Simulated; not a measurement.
System: β-phase GaSe (model structure). Method: r²SCAN-D4 (plane waves, PAW).

Rigid layers of the crystal as relaxed at this level are moved apart or together:

| run | k mesh | layer repeat (Å) | energy against free layers (meV/Å²) | gap on the mesh (eV) |
|---|---|---|---|---|
| 1 | 12×12×4 | 7.675 | -11.01 | 1.056 |
| 2 | 12×12×4 | 7.825 | -13.31 | 1.245 |
| 3 | 12×12×2 | 7.975 | -14.32 | 1.417 |
| 4 | 12×12×2 | 8.175 | -14.42 | 1.574 |
| 5 | 12×12×2 | 8.475 | -13.14 | 1.784 |
| 6 | 12×12×2 | 8.975 | -9.96 | 2.046 |
| 7 | 12×12×2 | 9.975 | -5.04 | 2.345 |
| 8 | 12×12×2 | 11.975 | -1.48 | 2.521 |

The lowest energy of these points lies at a layer repeat of 8.17 Å.

Spin–orbit coupling is not included.

A model structure was made by putting elements into a prototype or built by hand; it is no filed structure, need not be a known phase, and can be a saddle point held by its symmetry.
